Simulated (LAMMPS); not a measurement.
Segregation of Au to boundaries in Pt (fcc) at 0 K.

Model: classical force field (static), pair style eam, the elements' _u3.eam files (universal-3 set of Foiles, Baskes and Daw) (LAMMPS).

```json
[
 {"boundary": "Σ11 symmetric tilt [1-10] (332)", "strongest binding": "-0.15 eV", "binding sites": "27 %", "boundary energy": "0.748 J/m²"},
 {"boundary": "Σ17 symmetric tilt [001] (410)", "strongest binding": "-0.23 eV", "binding sites": "33 %", "boundary energy": "0.937 J/m²"},
 {"boundary": "Σ17 symmetric tilt [1-10] (223)", "strongest binding": "-0.08 eV", "binding sites": "13 %", "boundary energy": "0.605 J/m²"},
 {"boundary": "Σ21 symmetric tilt [111] (4-51)", "strongest binding": "-0.19 eV", "binding sites": "27 %", "boundary energy": "0.788 J/m²"},
 {"boundary": "Σ27 symmetric tilt [1-10] (552)", "strongest binding": "-0.10 eV", "binding sites": "47 %", "boundary energy": "0.886 J/m²"},
 {"boundary": "Σ3 symmetric tilt [1-10] (112)", "strongest binding": "-0.08 eV", "binding sites": "6 %", "boundary energy": "0.395 J/m²"},
 {"boundary": "Σ37 symmetric tilt [001] (610)", "strongest binding": "-0.31 eV", "binding sites": "20 %", "boundary energy": "0.871 J/m²"},
 {"boundary": "Σ39 symmetric tilt [111] (5-72)", "strongest binding": "-0.21 eV", "binding sites": "33 %", "boundary energy": "0.906 J/m²"},
 {"boundary": "symmetric tilt [11-2] (5-12)", "strongest binding": "-0.13 eV", "binding sites": "27 %", "boundary energy": "0.779 J/m²"},
 {"boundary": "Σ51 symmetric tilt [1-10] (772)", "strongest binding": "-0.13 eV", "binding sites": "27 %", "boundary energy": "0.685 J/m²"},
 {"boundary": "Σ65 symmetric tilt [001] (810)", "strongest binding": "-0.32 eV", "binding sites": "30 %", "boundary energy": "0.774 J/m²"},
 {"boundary": "symmetric tilt [11-2] (4-21)", "strongest binding": "-0.12 eV", "binding sites": "20 %", "boundary energy": "0.546 J/m²"},
 {"boundary": "Σ89 symmetric tilt [001] (850)", "strongest binding": "-0.18 eV", "binding sites": "37 %", "boundary energy": "0.865 J/m²"}
]
```
